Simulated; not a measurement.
The reference is BN in the wurtzite structure (space group P6_3mc, No. 186).

```yaml
crystal:
  lattice:
    - [2.55452, 0.00000, 0.00000]
    - [-1.27726, 2.21228, 0.00000]
    - [0.00000, 0.00000, 4.22456]
  atoms:
    - { symbol: B, position: [0.33333, 0.66667, 0.00019] }
    - { symbol: B, position: [0.66667, 0.33333, 0.50019] }
    - { symbol: N, position: [0.33333, 0.66667, 0.37481] }
    - { symbol: N, position: [0.66667, 0.33333, 0.87481] }
```

Computed with PBE, PAW, 420 eV (no SOC).

Strains are applied to the cell and any free atomic positions relax.

One change was made to it. Results:

The mean gap deformation potential ΔEg/Δln V comes out as +1.9 eV; the electron mass changes from 0.31 mₑ along c, 0.51 mₑ across (at K) to 0.31 mₑ along c, 0.52 mₑ across (at K); the pressure (mean of the normal stresses, compression positive) goes from zero to -64.4 kbar.

Task: Which of these changes matches the shifts?
(A) isotropic strain +1.80 %
(B) isotropic strain +1.20 %
(C) isotropic strain +0.60 %
(D) isotropic strain +2.40 %
(E) isotropic strain +3.00 %

Result: C, isotropic strain +0.60 %. For comparison, the electron mass in three of the other runs: isotropic strain +3.00 % gives 0.32 mₑ along c, 0.54 mₑ across (at K); isotropic strain +1.20 % gives 0.31 mₑ along c, 0.53 mₑ across (at K); isotropic strain +1.80 % gives 0.32 mₑ along c, 0.53 mₑ across (at K).

Masses are band curvatures over ±0.01 Å⁻¹ around the edge. Whether these cells are dynamically stable was not tested.
